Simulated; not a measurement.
LiTaO3 with two functionals, tensor shear ε_xz = +1.59 %

The parent structure is LiTaO3 (space group R3c, No. 161).

```
LiTaO3
1.0
    2.59590     1.49875     4.64067
   -2.59590     1.49875     4.64067
    0.00000    -2.99749     4.64067
Li Ta O
2 2 6
Direct
  0.70567   0.70567   0.70567
  0.20567   0.20567   0.20567
  0.98777   0.98777   0.98777
  0.48777   0.48777   0.48777
  0.62568   0.86923   0.26136
  0.86923   0.26136   0.62568
  0.26136   0.62568   0.86923
  0.76136   0.36923   0.12568
  0.36923   0.12568   0.76136
  0.12568   0.76136   0.36923
```

Cartesian axes are those of the cell as printed.

(Cell as relaxed with PBE.)

Levels (PAW): PBE (420 eV, no SOC); r2SCAN (500 eV, scalar-relativistic without spin-orbit coupling).

Each level relaxes its own structure.

| base | PBE | r2SCAN |
|---|---|---|
| volume per atom | 10.83 Å³ | 10.51 Å³ |
| lattice parameter a | 5.192 Å | 5.137 Å |

It is then changed as follows: tensor shear ε_xz = +1.59 % (engineering shear γ = 0.0318); the atoms relax in the strained cell.

| quantity | PBE | r2SCAN |
|---|---|---|
| shortest interatomic distance | 1.904 Å | 1.895 Å |
| energy relative to the base (free energy F) | +2.8 meV/atom | +3.2 meV/atom |
| stress (xx, yy, zz, yz, xz, xy; compression positive) | (0.30, 0.02, 0.26, -0.18, -2.58, 0.15) GPa | (0.28, 0.03, 0.23, -0.17, -3.03, 0.23) GPa |
| largest internal atomic displacement | 0.033 Å | 0.031 Å |

PBE's shortest interatomic distance lies 0.0097 Å above r2SCAN's (0.5 %); PBE's energy relative to the base lies 0.4 meV/atom below r2SCAN's. Neither level is exact; r2SCAN is the comparison here, not a measurement.

No phonon test of stability was made.
